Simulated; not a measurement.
TlBr, response to strain

Base system: TlBr in the CsCl type structure (space group Pm-3m, No. 221; a = 3.915 Å). Axes: x, y, z lie along the cube axes.

Strains are applied to the cell and any free atomic positions relax; under biaxial strain the out-of-plane vector relaxes too.

Calculations: PBEsol, PAW, 420 eV (without spin-orbit coupling).

Notes on the quantities. in-plane stress: mean in-plane stress (compression positive).

```csv
case,in-plane stress,ratio −ε⊥/ε∥
"biaxial strain −2.50 %, plane normal [111], relaxed out of plane",+1.0 GPa,1.29
"biaxial strain −1.67 %, plane normal [111], relaxed out of plane",+0.7 GPa,1.17
"biaxial strain −1.25 %, plane normal [111], relaxed out of plane",+0.5 GPa,1.09
"biaxial strain −0.83 %, plane normal [111], relaxed out of plane",+0.3 GPa,1.05
"biaxial strain −0.42 %, plane normal [111], relaxed out of plane",+0.2 GPa,–
"biaxial strain +0.42 %, plane normal [111], relaxed out of plane",-0.2 GPa,–
"biaxial strain +0.83 %, plane normal [111], relaxed out of plane",-0.3 GPa,0.94
"biaxial strain +1.25 %, plane normal [111], relaxed out of plane",-0.5 GPa,0.91
"biaxial strain +2.50 %, plane normal [111], relaxed out of plane",-1.0 GPa,0.81
```

No phonon test of stability was made.
